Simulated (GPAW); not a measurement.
## Input and output of a self-consistent single point for Ba2HfS4 (I4/mmm, 7 atoms in the cell) (GPAW)

Method of the run: PBEsol, GPAW PAW datasets PBEsol (made by gpaw-setup) (plane waves; GPAW).

Input as run:

```python
from ase import Atoms
from ase.units import GPa
from gpaw import GPAW, PW, FermiDirac

atoms = Atoms(['Ba', 'Ba', 'Hf', 'S', 'S', 'S', 'S'],
              cell=[[-2.443165, 2.443165, 7.829009],
                    [2.443165, -2.443165, 7.829009],
                    [2.443165, 2.443165, -7.829009]],
              scaled_positions=[[0.357800, 0.357800, 0.000000],
                                [0.642200, 0.642200, 0.000000],
                                [0.000000, 0.000000, 0.000000],
                                [0.500000, 0.000000, 0.500000],
                                [0.000000, 0.500000, 0.500000],
                                [0.838640, 0.838640, 0.000000],
                                [0.161360, 0.161360, 0.000000]],
              pbc=True)

calc = GPAW(mode=PW(550),
            xc='PBEsol',
            kpts=(5, 5, 5),
            occupations=FermiDirac(0.0),
            nbands=-4,
            convergence={'density': 1e-05, 'bands': -2},
            symmetry={'symmorphic': False, 'tolerance': 0.0005},
            maxiter=100,
            txt='-')

atoms.calc = calc

energy = atoms.get_potential_energy()
print('Energy (eV):', round(energy, 6))
forces = atoms.get_forces()
print('Forces (eV/Ang):')
print(forces.round(5))
stress = atoms.get_stress()
print('Stress (GPa, Voigt):', (stress / GPa).round(4))
```

Log, with long lists cut:

```
Input parameters:
  convergence: {bands: -2,
                density: 1e-05}
  kpts: [5 5 5]
  maxiter: 100
  mode: {ecut: 550.0,
         name: pw}
  nbands: -4
  occupations: {fixmagmom: False,
                name: fermi-dirac,
                width: 0.0}
  symmetry: {symmorphic: False,
             tolerance: 0.0005}
  xc: PBEsol

species:
  Ba:
    name: Barium
    Z: 56.0
    valence: 10
    core: 46
    charge: 0.0
    file: Ba.PBEsol.gz

    # Using partial waves for Ba as LCAO basis

  Hf:
    name: Hafnium
    Z: 72.0
    valence: 12
    core: 60
    charge: 0.0
    file: Hf.PBEsol.gz

    # Using partial waves for Hf as LCAO basis

  S:
    name: Sulfur
    Z: 16.0
    valence: 6
    core: 10
    charge: 0.0
    file: S.PBEsol.gz

    # Using partial waves for S as LCAO basis

Reference energy: -895504.628690  # eV

Spin-paired calculation

Convergence criteria:
 Maximum [total energy] change in last 3 cyles: 0.0005 eV / valence electron
 Maximum integral of absolute [dens]ity change: 1e-05 electrons / valence electron
 Maximum integral of absolute [eigenst]ate change: 4e-08 eV^2 / valence electron
 Maximum number of scf [iter]ations: 100

Symmetries present (total): 16
Symmetries with fractional translations: 0
125 k-points: 5 x 5 x 5 Monkhorst-Pack grid
18 k-points in the irreducible part of the Brillouin zone
       k-points in crystal coordinates                weights
   0:     0.00000000    0.00000000    0.00000000          1/125
   1:     0.20000000   -0.20000000    0.00000000          4/125
   2:     0.20000000   -0.20000000    0.20000000          4/125
   [... 7 lines left out ...]
          ...
  17:     0.40000000    0.40000000    0.40000000          8/125

Wave functions: Plane wave expansion
  Cutoff energy: 550.000 eV
  Number of coefficients (min, max): 5458, 5506
  Pulay-stress correction: 0.000000 eV/Ang^3 (de/decut=0.000000)

Occupation numbers: # Zero width

Eigensolver

Densities:
  Coarse grid: 48*48*48 grid
  Fine grid: 96*96*96 grid
  Total Charge: 0.000000

Density mixing:
  Method: separate
  Backend: pulay
  Linear mixing parameter: 0.05
  old densities: 5
  Damping of long wavelength oscillations: 50

Hamiltonian:
  XC and Coulomb potentials evaluated on a 96*96*96 grid
  External potential:
    NoExternalPotential

XC parameters: PBEsol with 2 nearest neighbor stencil

Number of atoms: 7
Number of atomic orbitals: 39
Number of bands in calculation: 32
Number of valence electrons: 56
Bands to converge: 30

Density initialized from atomic densities
  32 bands from LCAO basis set

Atomic positions and initial magnetic moments

Positions:
   0 Ba     0.000000   -0.000000    5.602439    ( 0.0000,  0.0000,  0.0000)
   1 Ba     0.000000   -0.000000   10.055579    ( 0.0000,  0.0000,  0.0000)
   2 Hf     0.000000    0.000000    0.000000    ( 0.0000,  0.0000,  0.0000)
   3 S      0.000000    2.443165    0.000000    ( 0.0000,  0.0000,  0.0000)
   4 S      2.443165    0.000000    0.000000    ( 0.0000,  0.0000,  0.0000)
   5 S      0.000000   -0.000000   13.131440    ( 0.0000,  0.0000,  0.0000)
   6 S     -0.000000    0.000000    2.526578    ( 0.0000,  0.0000,  0.0000)

Unit cell:
           periodic     x           y           z      points  spacing
  1. axis:    yes   -2.443165    2.443165    7.829009    48     0.0972
  2. axis:    yes    2.443165   -2.443165    7.829009    48     0.0972
  3. axis:    yes    2.443165    2.443165   -7.829009    48     0.0720

  Lengths:   8.557540   8.557540   8.557540
  Angles:  146.822701 146.822701  47.626375

Effective grid spacing dv^(1/3) = 0.1191

     iter     time        total  log10-change:
                         energy   eigst   dens
iter:   1 --:--:--   -44.672853   +0.57
iter:   2 --:--:--   -44.469890   -0.07  -1.06
iter:   3 --:--:--   -43.542224   -0.55  -1.13
iter:   4 --:--:--   -43.613903   -0.70  -1.36
iter:   5 --:--:--   -43.573419   -0.59  -1.55
iter:   6 --:--:--   -43.517900   -1.50  -1.71
iter:   7 --:--:--   -43.706585   -0.83  -1.90
iter:   8 --:--:--   -43.487059   -2.29  -1.71
iter:   9 --:--:--   -43.466117   -1.88  -2.19
iter:  10 --:--:--   -43.472481c  -3.09  -2.41
iter:  11 --:--:--   -43.466206c  -2.76  -2.45
iter:  12 --:--:--   -43.465955c  -3.01  -2.80
iter:  13 --:--:--   -43.465863c  -3.72  -3.03
iter:  14 --:--:--   -43.465826c  -4.22  -3.26
iter:  15 --:--:--   -43.465770c  -3.06  -3.35
   [... 12 lines left out ...]
iter:  28 --:--:--   -43.465758c  -4.28  -4.68
iter:  29 --:--:--   -43.465758c  -4.28  -4.70
iter:  30 --:--:--   -43.465758c  -4.44  -4.89
iter:  31 --:--:--   -43.465758c  -4.56  -4.96
iter:  32 --:--:--   -43.465758c  -4.72  -4.99
iter:  33 --:--:--   -43.465758c  -4.59  -5.29c
iter:  34 --:--:--   -43.465758c  -4.65  -5.51c
iter:  35 --:--:--   -43.465758c  -4.81  -5.60c
iter:  36 --:--:--   -43.465758c  -4.82  -5.66c
iter:  37 --:--:--   -43.465758c  -4.79  -5.74c
iter:  38 --:--:--   -43.465758c  -4.98  -5.79c
   [... 22 lines left out ...]
iter:  61 --:--:--   -43.465758c  -6.91  -8.28c
iter:  62 --:--:--   -43.465758c  -7.07  -8.26c
iter:  63 --:--:--   -43.465758c  -7.29  -8.93c
iter:  64 --:--:--   -43.465758c  -7.21  -9.02c
iter:  65 --:--:--   -43.465758c  -7.27  -9.15c
iter:  66 --:--:--   -43.465758c  -7.61c -9.23c

Converged after 66 iterations.

Dipole moment: (-0.000000, -0.000000, -0.000000) |e|*Ang

Energy contributions relative to reference atoms: (reference = -895504.628690)

Kinetic:        +44.126191
Potential:      -43.018371
External:        +0.000000
XC:             -44.354762
Entropy (-ST):   +0.000000
Local:           -0.218816
SIC:             +0.000000
--------------------------
Free energy:    -43.465758
Extrapolated:   -43.465758

Showing only first 2 kpts
 Kpt  Band  Eigenvalues  Occupancy
  0    26      5.62696    2.00000
  0    27      5.63702    2.00000
  0    28      6.48101    0.00000
  0    29      7.51561    0.00000

  1    26      5.22132    2.00000
  1    27      5.62275    2.00000
  1    28      7.75729    0.00000
  1    29      7.91386    0.00000

Fermi level: 6.08701

Gap: 0.788 eV
Transition (v -> c):
  (s=0, k=16, n=27, [0.40, 0.40, 0.20]) -> (s=0, k=0, n=28, [0.00, 0.00, 0.00])
Direct/indirect transitions are different
Direct gap: 0.844 eV
Transition at: (s=0, k=0, n=27, [0.00, 0.00, 0.00])
Energy (eV): -43.465758

Forces in eV/Ang:
  0 Ba    0.00000    0.00000    0.04346
  1 Ba    0.00000    0.00000   -0.04346
  2 Hf    0.00000    0.00000    0.00000
  3 S     0.00000    0.00000    0.00000
  4 S     0.00000   -0.00000    0.00000
  5 S     0.00000    0.00000   -0.26473
  6 S     0.00000    0.00000    0.26473

Stress tensor:
    -0.003774    -0.000000     0.000000
    -0.000000    -0.003774    -0.000000
     0.000000    -0.000000    -0.002802
Stress (GPa, Voigt): [-0.6047 -0.6047 -0.4489 -0.      0.     -0.    ]
```

The run converged in 66 iterations. GPAW prints stress with tension positive.

The starting cell comes from a database of computed structures (which also holds hypothetical and non-ambient phases and stackings), without a prior relaxation at this level. Its lattice was rescaled by a random factor within 2.5 % of one. Spin-orbit coupling is off.

Cost on one core of a shared machine: roughly 10 min.
